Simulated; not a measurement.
Output of an unnamed-code run (abridged):

```
WARN dft: RAYON_NUM_THREADS=1 ignored (pool sized by the plan → 1); use --threads N
Pseudopotentials: kind: paw
Pseudopotential: Cs, paw, valence charge 9
Pseudopotential: Sb, paw, valence charge 15
Crystal: 4 atoms, lattice volume = 194.630 Å³
Basis set: ecut = 420 eV, 3839 PW (Γ)
Bands: 26, of which v1, the nominal top of the filled ones, is band 21 counted from 1 (20 counted from 0)
Symmetry: 8 space group operations
Space group: I4mm (ITA 107), of the structure as read, at distance tolerance 5.8e-5 Å
k-points: 18 of 125 (time reversal used)
PAW frozen core: Cs, regenerated for the run's functional, and the local potential with it
PAW frozen core: Sb, regenerated for the run's functional, and the local potential with it
Initial density: superposition of atomic densities (neutral atoms: chi_scale 0, normalization atom), corrected by the library's trained network
Initial wavefunctions: pseudopotential atomic-orbital guess
Eigensolver: davidson
Functional: x = slater, c = lda
SCF iter   1: F=—  HF=-22852.207904 eV  |F-HF|=—  |Δ(HF+E_count)|=         —  Δρ=3.82e-3  dr2=1.82e-2  ethr=1.77e-3  ⟨swp⟩=11.7  Hψ=2604  notcnv=0
all-band conjugate gradients solve this SCF's bands
preconditioner: auto → Resta (q_TF=auto, 2.113 Å⁻¹)
SCF iter   2: F=—  HF=-22852.204465 eV  |F-HF|=—  |Δ(HF+E_count)|=   3.44e-3  Δρ=1.88e-3  dr2=5.12e-3  ethr=4.34e-5  ⟨swp⟩=3.7  Hψ=1090  notcnv=0  defer=17
SCF iter   3: F=—  HF=-22852.203319 eV  |F-HF|=—  |Δ(HF+E_count)|=   1.15e-3  Δρ=2.67e-4  dr2=1.96e-4  ethr=1.22e-5  ⟨swp⟩=2.9  Hψ=781  notcnv=0  defer=17
SCF iter   4: F=—  HF=-22852.203315 eV  |F-HF|=—  |Δ(HF+E_count)|=   4.42e-6  Δρ=8.95e-5  dr2=6.85e-5  ethr=4.66e-7  ⟨swp⟩=3.0  Hψ=901  notcnv=0  defer=17
SCF iter   5: F=—  HF=-22852.203343 eV  |F-HF|=—  |Δ(HF+E_count)|=   2.88e-5  Δρ=2.67e-5  dr2=1.38e-6  ethr=1.63e-7  ⟨swp⟩=2.0  Hψ=523  notcnv=0  defer=17
SCF iter   6: F=-22852.203344 eV  HF=-22852.203344 eV  |F-HF|=1.58e-8  |Δ(HF+E_count)|=   5.16e-7  Δρ=5.06e-6  dr2=4.78e-8  ethr=2.38e-10  ⟨swp⟩=9.5  Hψ=2758  notcnv=0
SCF 1 converged in 6 iterations: F = -22852.203344 eV  dr2 = 4.78e-8
SCF converged after 6 iterations
Free energy (F): -22852.203344 eV
Harris-Foulkes:  -22852.203344 eV  (|F-HF|=1.58e-8)
Internal energy: -22852.203344 eV  (E = F + TS)
E sigma→0 (E₀):  -22852.203344 eV
Entropy (-TS):   -0.000000 eV (-0.000 meV/atom)
Fermi energy:    6.113777 eV
--- Per-component energies (eV) ---
  E_band       = -352.961326
  E_kinetic    = 636.034228
  E_local      = -2733.734915  (includes V_loc(G=0)·N_el)
  E_nonlocal   = 464.663627
  E_hartree    = 1162.129557
  E_xc         = -656.370576
  E_vxc        = -477.388483  (∫ρ·V_xc dr)
  E_paw        = -19136.358269  (= ΣΔE_a)
  E_vpaw       = -566.794439  (= ΣTr[D̂ρ^β])
  E_aug_tail   = -0.000006  (compensation charges beyond the density's cutoff)
  E_ewald      = -2589.937482
  E_core_change = 1.370492  (= ΣΔE_core)
  E_smearing   = -0.000000  (= −TS)
  E_closure    = -0.000000  (closes the sum)
  Σ components = -22852.203344   (vs F -22852.203344, Δ=0.00e0)
--- Forces (eV/Å), atoms counted from 1 ---
  atom   1  Cs     0.00000000     0.00000000     0.01969035
  atom   2  Cs     0.00000000    -0.00000000     0.01969035
  atom   3  Cs    -0.00000000     0.00000000    -0.02581501
  atom   4  Sb     0.00000000    -0.00000000    -0.01355850
  max |Σ_I F_I| component: 7.19e-6 eV/Å
--- Stress (GPa, compression-positive) ---
       -1.394959       0.000000       0.000000
        0.000000      -1.394959      -0.000000
        0.000000       0.000000      -1.396454
  P = ⅓ Tr σ = -1.3955 GPa (-13.955 kbar)
  The stress holds the Pulay correction. Without it, at fixed plane waves, as pw.x and ABINIT print it: P = -1.4007 GPa
--- Band table (eV; the first three rows and the last of 18) ---
  k-point 0: bands = ["-21.1696", "-21.1695", "-21.1695", "-21.1661", "-21.1660", "-17.6122", "-16.7156", "-16.6759", "-4.4973", "-4.4973", "-4.4943", "-3.6913", "-3.6897", "-3.6897", "-3.2598", "-3.2590", "-3.2590", "-1.5091", "5.4429", "5.4429", [...]
  k-point 1: bands = ["-21.1696", "-21.1695", "-21.1695", "-21.1661", "-21.1660", "-17.6070", "-16.7160", "-16.6819", "-4.5306", "-4.5260", "-4.5166", "-3.6468", "-3.6448", "-3.5927", "-3.3864", "-3.2740", "-3.2735", "-1.4025", "5.0826", "5.3942", [...]
  k-point 2: bands = ["-21.1696", "-21.1695", "-21.1695", "-21.1661", "-21.1660", "-17.5985", "-16.7118", "-16.6964", "-4.5672", "-4.5665", "-4.5518", "-3.5762", "-3.5750", "-3.5535", "-3.4523", "-3.2996", "-3.2990", "-1.2841", "5.0157", "5.3756", [...]
  k-point 17: bands = ["-21.1696", "-21.1695", "-21.1695", "-21.1661", "-21.1660", "-17.5923", "-16.7148", "-16.7006", "-4.6704", "-4.6601", "-4.4366", "-3.8204", "-3.4350", "-3.3920", "-3.3672", "-3.3305", "-3.3132", "-1.2435", "5.1083", "5.5939", [...]
```

The structure:

```
CELL_PARAMETERS angstrom
      0.00000     4.59967     4.59967
      4.59967     0.00000     4.59967
      4.59967     4.59967     0.00000
ATOMIC_POSITIONS crystal
  Cs 0.75000 0.75000 0.75000
  Cs 0.25000 0.25000 0.25000
  Cs 0.50543 0.50543 0.49456
  Sb 0.00000 0.00000 0.00000
```

Problem. Reconstruct the input of this run.

Solution. Other spellings and defaults could give the same log, and not every line can be read from it. The input that was run (DFT, LDA (PW92), plane waves, default PAW files made with PBE):

Unnamed-code input:
```yaml
# Cs3Sb
crystal:
  lattice:
    - [0.00000000, 4.59966600, 4.59966600]
    - [4.59966600, 0.00000000, 4.59966600]
    - [4.59966600, 4.59966600, 0.00000000]
  atoms:
    - { symbol: Cs, position_ang: [6.89949900, 6.89949900, 6.89949900] }
    - { symbol: Cs, position_ang: [2.29983300, 2.29983300, 2.29983300] }
    - { symbol: Cs, position_ang: [4.59966600, 4.59966600, 4.64966437] }
    - { symbol: Sb, position_ang: [0.00000000, 0.00000000, 0.00000000] }
basis:
  ecutwfc: 420.0 eV
kpoints:
  mp_grid: { grid: [5, 5, 5] }
hamiltonian:
  xc: lda
  pseudopotentials: { kind: paw }
scf:
  occupations: { method: fermi_dirac, width: 0.02 eV }
output:
  forces: true
  eigenvalues: true
  stress: true
```

The starting cell comes from a database of computed structures (which also holds hypothetical and non-ambient phases and stackings), without a prior relaxation at this level. Its lattice was rescaled by up to half a per cent. One atom was moved a little off its site on purpose. Spin-orbit coupling is off. The unnamed code's pressure includes its estimate of the finite-basis (Pulay) stress.

The unnamed code is a program for electronic structure.
